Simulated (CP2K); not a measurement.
# A self-consistent single point of ZnS (P6_3mc, 20 atoms in the cell) with CP2K

Method: CP2K with PBE, GPW, DZVP-MOLOPT-SR-GTH basis, GTH-PBE potentials (GTH_POTENTIALS).

The input file:

```
&GLOBAL
  PROJECT run
  RUN_TYPE ENERGY_FORCE
  PRINT_LEVEL LOW
&END GLOBAL
&FORCE_EVAL
  METHOD Quickstep
  STRESS_TENSOR ANALYTICAL
  &DFT
    BASIS_SET_FILE_NAME BASIS_MOLOPT
    POTENTIAL_FILE_NAME GTH_POTENTIALS
    &QS
      METHOD GPW
      EPS_DEFAULT 1E-10
    &END QS
    &MGRID
      CUTOFF 600
      REL_CUTOFF 60
      NGRIDS 5
    &END MGRID
    &SCF
      SCF_GUESS ATOMIC
      EPS_SCF 1E-7
      MAX_SCF 100
      ADDED_MOS 29
      &DIAGONALIZATION
        ALGORITHM STANDARD
      &END DIAGONALIZATION
      &MIXING
        METHOD BROYDEN_MIXING
        ALPHA 0.3
        NBUFFER 12
        BETA 1
      &END MIXING
      &SMEAR ON
        METHOD FERMI_DIRAC
        ELECTRONIC_TEMPERATURE [K] 580.23
      &END SMEAR
    &END SCF
    &KPOINTS
      SCHEME MONKHORST-PACK 7 7 1
    &END KPOINTS
    &XC
      &XC_FUNCTIONAL PBE
      &END XC_FUNCTIONAL
    &END XC
    &PRINT
      &MO
        EIGENVALUES T
        OCCUPATION_NUMBERS T
        NDIGITS 8
        FILENAME mo
        &EACH
          QS_SCF 0
        &END EACH
        ADD_LAST NUMERIC
      &END MO
      &MULLIKEN OFF
      &END MULLIKEN
    &END PRINT
  &END DFT
  &SUBSYS
    &CELL
      ABC 3.77610000 3.77610041 30.88703200
      ALPHA_BETA_GAMMA 90.00000000 90.00000000 119.99999641
      PERIODIC XYZ
    &END CELL
    &COORD
      Zn       1.88805189     1.09006524     6.17740640
      Zn      -0.00000189     2.18013376    21.62092240
      Zn       0.00000000     0.00000000    24.70962560
      Zn       0.00000000     0.00000000     9.26610960
      Zn       1.88805189     1.09006524    27.79832880
      Zn      -0.00000189     2.18013376    12.35481280
      Zn      -0.00000189     2.18013376     3.09179190
      Zn       1.88805189     1.09006524    18.53530790
      Zn       0.00000000     0.00000000     0.00308870
      Zn       0.00000000     0.00000000    15.44660470
      S        1.88805189     1.09006524     8.49084510
      S       -0.00000189     2.18013376    23.93436110
      S        0.00000000     0.00000000     2.31652740
      S        0.00000000     0.00000000    17.76004340
      S        1.88805189     1.09006524    20.84874660
      S       -0.00000189     2.18013376     5.40523060
      S        0.00000000     0.00000000    27.02306430
      S        0.00000000     0.00000000    11.57954830
      S       -0.00000189     2.18013376    14.67442890
      S        1.88805189     1.09006524    30.11794490
    &END COORD
    &KIND Zn
      BASIS_SET DZVP-MOLOPT-SR-GTH
      POTENTIAL GTH-PBE-q12
    &END KIND
    &KIND S
      BASIS_SET DZVP-MOLOPT-SR-GTH
      POTENTIAL GTH-PBE-q6
    &END KIND
  &END SUBSYS
  &PRINT
    &FORCES ON
    &END FORCES
    &STRESS_TENSOR ON
    &END STRESS_TENSOR
  &END PRINT
&END FORCE_EVAL
```

Log, with long lists cut:

```
 GLOBAL| Method name                                                        CP2K
 GLOBAL| Project name                                                        run
 GLOBAL| Run type                                                   ENERGY_FORCE

 TOTAL NUMBERS AND MAXIMUM NUMBERS

  Total number of            - Atomic kinds:                                   2
                             - Atoms:                                         20
                             - Shell sets:                                    20
                             - Shells:                                       120
                             - Primitive Cartesian functions:                100
                             - Cartesian basis functions:                    440
                             - Spherical basis functions:                    380

  Maximum angular momentum of- Orbital basis functions:                        3
                             - Local part of the GTH pseudopotential:          0
                             - Non-local part of the GTH pseudopotential:      4

 SCF PARAMETERS         Density guess:                                    ATOMIC
                        max_scf:                                             100
                        max_diis:                                              4
                        eps_scf:                                        1.00E-07
                        eps_diis:                                       1.00E-01
                        eps_eigval:                                     1.00E-05
                        level_shift [a.u.]:                             0.000000
                        added MOs                                        29    0
                        Mixing method:                            BROYDEN_MIXING
                                                charge density mixing in g-space
                        Smear method:                                FERMI_DIRAC
                        Electronic temperature [K]:                        580.2
                        Electronic temperature [a.u.]:                  1.84E-03
                        Accuracy threshold:                             1.00E-10
                        No outer SCF

 Extrapolation method: initial_guess

 Number of electrons:                                                        180
 Number of occupied orbitals:                                                 90
 Number of molecular orbitals:                                               119

 Number of orbital functions:                                                380
 Number of independent orbital functions:                                    380

 SCF WAVEFUNCTION OPTIMIZATION

  Step     Update method      Time    Convergence         Total energy    Change
     1 NoMix/Diag. 0.30E+00      -     1.63557862      -708.9282784194 -7.09E+02
     2 Broy./Diag. 0.30E+00      -     0.04990701      -707.2010794115  1.73E+00
     3 Broy./Diag. 0.30E+00      -     0.05955822      -707.1508461710  5.02E-02
     4 Broy./Diag. 0.30E+00      -     0.01956138      -707.6662143677 -5.15E-01
     5 Broy./Diag. 0.30E+00      -     0.00156360      -708.1764150792 -5.10E-01
     6 Broy./Diag. 0.30E+00      -     0.00288631      -708.0774376048  9.90E-02
     7 Broy./Diag. 0.30E+00      -     0.00019180      -707.9757811469  1.02E-01
     8 Broy./Diag. 0.30E+00      -     0.00041589      -707.9634684878  1.23E-02
     9 Broy./Diag. 0.30E+00      -     0.00006022      -707.9720789048 -8.61E-03
    10 Broy./Diag. 0.30E+00      -     0.00007006      -707.9768400800 -4.76E-03
    11 Broy./Diag. 0.30E+00      -     0.00000359      -707.9781138441 -1.27E-03
    12 Broy./Diag. 0.30E+00      -     0.00000746      -707.9780642148  4.96E-05
    13 Broy./Diag. 0.30E+00      -     0.00000206      -707.9780577011  6.51E-06
    14 Broy./Diag. 0.30E+00      -     0.00000274      -707.9780515050  6.20E-06
    15 Broy./Diag. 0.30E+00      -     0.00000230      -707.9780417690  9.74E-06
    16 Broy./Diag. 0.30E+00      -     0.00000050      -707.9780396182  2.15E-06
    17 Broy./Diag. 0.30E+00      -     0.00000057      -707.9780422649 -2.65E-06
    18 Broy./Diag. 0.30E+00      -     0.00000004      -707.9780430761 -8.11E-07

  *** SCF run converged in    18 steps ***

  Electronic density on regular grids:       -179.9999997665        0.0000002335
  Core density on regular grids:              179.9999999819       -0.0000000181
  Total charge density on r-space grids:        0.0000002154
  Total charge density g-space grids:           0.0000002154

  Overlap energy of the core charge distribution:               0.00000002399315
  Self energy of the core charge distribution:              -1038.29847728536674
  Core Hamiltonian energy:                                    309.34736780440483
  Hartree energy:                                             134.05232346694538
  Exchange-correlation energy:                               -113.07925708611343
  Electronic entropic energy:                                  -0.00000000000642
  Fermi energy:                                                 0.18051685550957

  Total energy:                                              -707.97804307614319
  Total energy (extrapolated to T->0):                       -707.97804307614001

 ENERGY| Total FORCE_EVAL ( QS ) energy [hartree]           -707.978043008457234

 FORCES| Atomic forces [hartree/bohr]
 FORCES|   Atom     x               y               z               |f|
 FORCES|      1 -6.62572680E-07  3.78061068E-07  1.58814267E-05   1.58997373E-05
 FORCES|      2  6.62563248E-07 -3.78003297E-07  1.58814268E-05   1.58997357E-05
 FORCES|      3 -2.64818175E-07  1.77836922E-07 -2.06383320E-04   2.06383566E-04
 FORCES|      4  2.64830871E-07 -1.77914726E-07 -2.06383320E-04   2.06383566E-04
 FORCES|      5 -4.42504259E-07  2.84975991E-07  4.45489354E-04   4.45489664E-04
 FORCES|      6  4.42481529E-07 -2.84836812E-07  4.45489354E-04   4.45489665E-04
 FORCES|      7  4.44936804E-07 -2.79853914E-07  4.33155519E-05   4.33187411E-05
 FORCES|      8 -4.44959585E-07  2.79993397E-07  4.33155519E-05   4.33187421E-05
 FORCES|      9  2.56465424E-07 -1.65688049E-07  5.88910967E-04   5.88911047E-04
 FORCES|     10 -2.56452724E-07  1.65610278E-07  5.88910967E-04   5.88911046E-04
 FORCES|     11 -3.08249619E-07  1.90229299E-07  2.82133659E-04   2.82133891E-04
 FORCES|     12  3.08235861E-07 -1.90145021E-07  2.82133659E-04   2.82133891E-04
 FORCES|     13 -2.61962558E-07  1.67274084E-07  1.63577506E-04   1.63577801E-04
 FORCES|     14  2.61977069E-07 -1.67362981E-07  1.63577506E-04   1.63577802E-04
 FORCES|     15 -5.33999962E-07  2.83819183E-07 -6.70109177E-05   6.70136464E-05
 FORCES|     16  5.33999203E-07 -2.83814540E-07 -6.70109177E-05   6.70136464E-05
 FORCES|     17  2.58290128E-07 -1.84160784E-07 -2.97427730E-04   2.97427899E-04
 FORCES|     18 -2.58275734E-07  1.84072642E-07 -2.97427730E-04   2.97427899E-04
 FORCES|     19  2.91176879E-07 -1.89276924E-07 -4.28364447E-04   4.28364588E-04
 FORCES|     20 -2.91191347E-07  1.89365543E-07 -4.28364447E-04   4.28364588E-04
 FORCES| Sum    -2.96264910E-11  1.81360301E-10  1.08024410E-03
 FORCES| Total atomic force                                       1.08024410E-03

 STRESS| Analytical stress tensor [bar]
 STRESS|                        x                   y                   z
 STRESS|      x        4.86080135689E+04  -2.25156024757E+00   1.49247755997E-07
 STRESS|      y       -2.25156024757E+00   4.86052073111E+04  -9.14232228356E-07
 STRESS|      z        1.49247755997E-07  -9.14232228356E-07   4.70095507534E+04
 STRESS| 1/3 Trace                                             4.80742572111E+04
```

The run converged in 18 iterations.

The starting cell comes from a database of computed structures (which also holds hypothetical and non-ambient phases and stackings), without a prior relaxation at this level. Its lattice was rescaled by a random factor within 2.5 % of one. Values carry the incompleteness of an atom-centred basis. With a pressure of about 5 GPa the cell is away from its equilibrium volume at this level.

Cost on one core of a shared machine: roughly 3 min.
